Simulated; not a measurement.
Take BaZrO₃ in the cubic perovskite structure (space group Pm-3m, No. 221) as the base.

```
CELL_PARAMETERS angstrom
      4.22716     0.00000     0.00000
      0.00000     4.22716     0.00000
      0.00000     0.00000     4.22716
ATOMIC_POSITIONS crystal
  Ba 0.00000 0.00000 0.00000
  Zr 0.50000 0.50000 0.50000
  O  0.50000 0.00000 0.50000
  O  0.00000 0.50000 0.50000
  O  0.50000 0.50000 0.00000
```

Cartesian axes are those of the cell as printed.

Calculations: plane-wave PAW DFT at the PBE level (unnamed code 420 eV), scalar-relativistic without spin-orbit coupling.

Base values:

| Quantity | Value |
|---|---|
| Pressure | 0.1 kbar |
| Band gap | 3.18 eV |

One thing is altered: compressive biaxial strain of 1.00 % in the plane normal to [111], as in epitaxy on a mismatched substrate; the out-of-plane cell vector and the atoms relax.

**Question.** What happens to the out-of-plane strain?

**Answer.** The out-of-plane strain amounts to +0.74 %.

**Question.** What happens to the pressure?

**Answer.** The pressure (mean of the normal stresses, compression positive) rises by 19.56 kbar (0.1 kbar → 19.6 kbar).

**Question.** Estimate the effect on the band gap.

**Answer.** The band gap decreases by 0.03 eV, from 3.18 eV to 3.15 eV.

No phonon test of stability was made.
